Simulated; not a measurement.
Reference: Ge (P6/mmm), PBEsol, rigid bands (plane waves, PAW, scalar-relativistic); axes and stresses refer to this cell.

```
Ge
1.0
    1.41056    -2.44312     0.00000
    1.41056     2.44312     0.00000
    0.00000     0.00000     2.66170
Ge
1
Direct
  0.50000   0.50000   0.00000
```

density of states at the Fermi level per atom: 0.41 states/eV
root-mean-square Fermi velocity: 15.9 ×10⁵ m/s
resistivity times mean free path: 5.5 ×10⁻¹⁶ Ω·m²

Question: Change: spin-orbit coupling switched on. What happens to density of states at the Fermi level per atom, root-mean-square Fermi velocity, resistivity times mean free path?

Answer: density of states at the Fermi level per atom moves little, to 0.41 states/eV; root-mean-square Fermi velocity moves little, to 15.9 ×10⁵ m/s; resistivity times mean free path moves little, to 5.5 ×10⁻¹⁶ Ω·m².

Metals at this level; values at 300 K, both spins, means over directions. As a rough test of the mesh, the Fermi surface's area from every second k point differs by up to 3 %. The product of resistivity and mean free path takes one path for all states. Spin-orbit coupling is left out unless a row names it. 

Ge (P6/mmm) is not the form stable at room temperature and pressure; it is a metastable, high-pressure, high- or low-temperature or hypothetical form.
